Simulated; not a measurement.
Step 6 of a relaxation of a melt-quenched model of amorphous silicon (Si$_{64}$). It is a model cell: composition and starting density were chosen by hand, and all elements were melted together.

```
Si
1.0
   10.83060     0.00000     0.00000
    0.00000    10.83060     0.00000
    0.00000     0.00000    10.83060
Si
64
Direct
  0.81110   0.97775   0.70950
  0.71966   0.00212   0.09381
  0.33183   0.27680   0.41009
  0.17570   0.64553   0.10921
  0.16830   0.51195   0.29247
  0.93548   0.34893   0.69864
  0.54758   0.17721   0.60554
  0.37384   0.13980   0.97482
  0.68604   0.24724   0.90421
  0.94061   0.65755   0.09883
  0.23856   0.53358   0.49811
  0.67712   0.72492   0.26900
  0.56684   0.35111   0.75817
  0.98181   0.66293   0.87633
  0.99209   0.38737   0.24449
  0.83418   0.50353   0.36727
  0.09670   0.10892   0.84640
  0.01706   0.95309   0.98656
  0.81199   0.11923   0.40448
  0.18244   0.65507   0.80069
  0.30355   0.88447   0.58760
  0.16803   0.71715   0.58825
  0.57818   0.06402   0.94200
  0.57724   0.66679   0.60575
  0.24984   0.23740   0.12597
  0.17078   0.86551   0.11651
  0.17365   0.05626   0.64257
  0.59662   0.00412   0.73320
  0.65651   0.13981   0.25148
  0.85772   0.31325   0.49921
  0.76343   0.78709   0.06280
  0.03903   0.82352   0.44251
  0.47465   0.82894   0.70540
  0.87054   0.84407   0.86963
  0.15728   0.37102   0.62612
  0.39381   0.92791   0.39383
  0.90607   0.13229   0.05011
  0.99087   0.65174   0.31363
  0.34510   0.52730   0.01057
  0.64381   0.55328   0.78713
  0.49001   0.12899   0.39212
  0.85383   0.49423   0.83611
  0.18951   0.93491   0.32037
  0.36423   0.29956   0.82032
  0.96348   0.17263   0.25797
  0.43288   0.71808   0.07180
  0.87629   0.16494   0.80857
  0.08081   0.29441   0.99218
  0.32875   0.20549   0.62615
  0.84943   0.91446   0.50345
  0.67774   0.50951   0.19484
  0.17008   0.14686   0.31067
  0.71725   0.30484   0.11229
  0.88282   0.44612   0.05978
  0.19978   0.43784   0.85369
  0.34783   0.41296   0.19905
  0.44764   0.57977   0.44599
  0.46422   0.74724   0.29919
  0.74816   0.71367   0.47434
  0.62136   0.62510   0.00269
  0.25103   0.96404   0.93550
  0.52366   0.40967   0.32899
  0.35226   0.77953   0.87813
  0.06581   0.20823   0.50641
```

The numbers are results of PBE, scalar-relativistic without spin-orbit coupling (plane waves to 420 eV, PAW), not measurements. Sampling: one k-point at (1/4, 1/4, 1/4); Fermi-Dirac width 0.05 eV; no spin polarisation.

Predict the force on each atom.


```
atom     Fx     Fy     Fz
----  -----  -----  -----
Si1    0.00  -0.01   0.04
Si2    0.09   0.04   0.04
Si3    0.08   0.10   0.06
Si4   -0.09   0.10  -0.12
Si5    0.01  -0.07   0.08
Si6    0.10   0.10   0.00
Si7    0.03  -0.04   0.01
Si8    0.02  -0.01  -0.04
Si9    0.00  -0.08  -0.10
Si10  -0.07  -0.10   0.01
Si11  -0.02  -0.01   0.01
Si12   0.04   0.02   0.03
Si13  -0.03  -0.07  -0.02
Si14   0.00   0.07  -0.07
Si15  -0.06   0.06   0.35
Si16  -0.11  -0.07  -0.02
Si17   0.08   0.14  -0.10
Si18  -0.16  -0.07   0.12
Si19  -0.05   0.03  -0.02
Si20  -0.06   0.00  -0.02
Si21   0.08  -0.01  -0.01
Si22  -0.03   0.02   0.02
Si23   0.00   0.05  -0.01
Si24   0.04  -0.01  -0.05
Si25  -0.02   0.00   0.13
Si26  -0.10   0.08  -0.04
Si27  -0.05   0.10  -0.06
Si28   0.00   0.01   0.00
Si29   0.05   0.00   0.00
Si30   0.32  -0.04  -0.16
Si31  -0.05  -0.06  -0.01
Si32   0.05  -0.01   0.05
Si33  -0.01   0.05  -0.05
Si34   0.09   0.03  -0.02
Si35  -0.01  -0.10  -0.08
Si36  -0.07  -0.02  -0.06
Si37   0.01  -0.10   0.13
Si38  -0.01  -0.01   0.03
Si39  -0.26   0.05   0.12
Si40  -0.01  -0.05  -0.01
Si41   0.07   0.01   0.02
Si42  -0.07   0.02  -0.03
Si43   0.01  -0.01  -0.09
Si44   0.00  -0.01  -0.03
Si45  -0.08  -0.05  -0.09
Si46   0.04  -0.22  -0.06
Si47  -0.08  -0.03  -0.06
Si48   0.04   0.00  -0.17
Si49  -0.17   0.03   0.04
Si50  -0.05   0.05   0.03
Si51  -0.15   0.16  -0.04
Si52  -0.05  -0.11  -0.01
Si53   0.06  -0.08   0.09
Si54   0.35  -0.12  -0.12
Si55   0.24   0.05   0.17
Si56  -0.04   0.09   0.07
Si57   0.04  -0.07  -0.05
Si58  -0.03  -0.04  -0.08
Si59  -0.02   0.05  -0.04
Si60   0.02   0.05   0.07
Si61   0.12  -0.13   0.12
Si62  -0.19   0.03   0.11
Si63  -0.04   0.11   0.01
Si64   0.14   0.10  -0.01
```
(forces in eV/Å)
